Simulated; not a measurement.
**Response to strain in MgSe**

Take MgSe in the rock salt structure (space group Fm-3m, No. 225) as the base.

```
MgSe
1.0
    0.00000     2.72478     2.72478
    2.72478     0.00000     2.72478
    2.72478     2.72478     0.00000
Mg Se
1 1
Direct
  0.00000   0.00000   0.00000
  0.50000   0.50000   0.50000
```

Strains are applied to the cell and any free atomic positions relax.

All numbers come from plane-wave PAW DFT at the PBEsol level (unnamed code 420 eV), no SOC.

Notes on the quantities. hole mass: degenerate bands, along [100]; energy relative to the base: free energy F.

| change | hole mass | energy relative to the base | volume per atom | electron mass | pressure |
|---|---|---|---|---|---|
| base | 0.16, 0.77, 0.77 mₑ (at Γ) | 0 meV/atom | 20.23 Å³ | 0.49 mₑ along k, 0.23 mₑ across (at X) | 0.00 GPa |
| isotropic strain −3.00 % | 0.18, 0.70, 0.70 mₑ (at Γ) | +36 meV/atom | 18.46 Å³ | 0.50 mₑ along k, 0.24 mₑ across (at X) | 7.14 GPa |
| isotropic strain −2.50 % | 0.18, 0.71, 0.71 mₑ (at Γ) | ___ | 18.75 Å³ | 0.50 mₑ along k, 0.24 mₑ across (at X) | 5.75 GPa |
| isotropic strain −1.50 % | 0.17, 0.74, 0.74 mₑ (at Γ) | ___ | 19.33 Å³ | 0.49 mₑ along k, 0.24 mₑ across (at X) | 3.23 GPa |
| isotropic strain −0.50 % | 0.16, 0.76, 0.76 mₑ (at Γ) | +0.9 meV/atom | 19.93 Å³ | 0.49 mₑ along k, 0.23 mₑ across (at X) | 1.01 GPa |
| isotropic strain +0.50 % | 0.16, 0.79, 0.79 mₑ (at Γ) | +0.9 meV/atom | 20.53 Å³ | 0.48 mₑ along k, 0.23 mₑ across (at X) | ___ |
| isotropic strain +1.00 % | 0.15, 0.80, 0.80 mₑ (at Γ) | ___ | 20.84 Å³ | 0.48 mₑ along k, 0.23 mₑ across (at X) | -1.82 GPa |
| isotropic strain +2.00 % | 0.15, 0.83, 0.83 mₑ (at Γ) | +14 meV/atom | 21.47 Å³ | 0.48 mₑ along k, 0.23 mₑ across (at X) | -3.40 GPa |
| isotropic strain +2.50 % | 0.14, 0.84, 0.84 mₑ (at Γ) | +21 meV/atom | 21.79 Å³ | 0.47 mₑ along k, 0.23 mₑ across (at X) | -4.12 GPa |
| isotropic strain +3.00 % | 0.14, 0.85, 0.85 mₑ (at Γ) | +30 meV/atom | 22.11 Å³ | 0.47 mₑ along k, 0.23 mₑ across (at X) | -4.78 GPa |

Question: What belongs in the blanks?

Answer: 
- isotropic strain −2.50 %, energy relative to the base: +25 meV/atom
- isotropic strain −1.50 %, energy relative to the base: +8.7 meV/atom
- isotropic strain +0.50 %, pressure: -0.94 GPa
- isotropic strain +1.00 %, energy relative to the base: +3.6 meV/atom

The levels and masses belong to the bands next to the band gap. Masses are band curvatures over ±0.01 Å⁻¹ around the edge. Along k means along the line from Γ to the band edge. No phonon test of stability was made.
